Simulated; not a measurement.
Consider a 20-atom cell of (K,Na)NbO3 started in the perovskite structure, site fractions K 0.500, Na 0.500, short-range order -1.00 among the nearest mixed sites (0 is random, a negative value favours unlike neighbours), space group P1 at the end. Its start:

```
CELL_PARAMETERS angstrom
      4.04554     4.05234     0.02074
     -4.03618     4.04302    -0.00156
      0.02222     0.01899     8.18657
ATOMIC_POSITIONS crystal
  Na 0.96551 0.00058 0.96782
  K  0.99289 0.00413 0.49308
  K  0.49211 0.50388 0.99244
  Na 0.46555 0.50289 0.46649
  Nb 0.48510 0.00337 0.23781
  Nb 0.48319 0.00120 0.73811
  Nb 0.98348 0.50193 0.23754
  Nb 0.98467 0.50237 0.73700
  O  0.52162 0.01049 0.00742
  O  0.50428 0.98955 0.50730
  O  0.00371 0.49024 0.00686
  O  0.02251 0.50991 0.50690
  O  0.26360 0.75102 0.25196
  O  0.25828 0.75574 0.76556
  O  0.75734 0.25662 0.26588
  O  0.76543 0.24932 0.75138
  O  0.26484 0.25577 0.26044
  O  0.26342 0.25403 0.75502
  O  0.76214 0.75309 0.25496
  O  0.76542 0.75562 0.76070
```

These are PBE (plane waves to 420 eV, PAW) values and carry that method's errors. Spin–orbit coupling is left out; the runs are not spin-polarised; PBE gaps are too small against experiment. Its k-point mesh 4×4×3, Fermi–Dirac width 0.01 eV.

**Question.** Predict the alloy's volume, bond lengths and gap.

**Answer.** The volume per atom is 13.11 Å³. The K–O bonds (within 1.22 times the sum of covalent radii) is 2.854 Å on average, from 2.742 to 2.993 (24), the Nb–O bonds (within 1.22 times the sum of covalent radii) is 2.025 Å on average, from 1.873 to 2.204 (24) and the Na–Nb bonds (within 1.22 times the sum of covalent radii) is 3.494 Å on average, from 3.378 to 3.651 (16). The K–Nb bonds (within 1.22 times the sum of covalent radii) is 3.493 Å on average, from 3.428 to 3.591 (16) and the PBE gap over the mesh and listed points off it comes out as 2.38 eV.
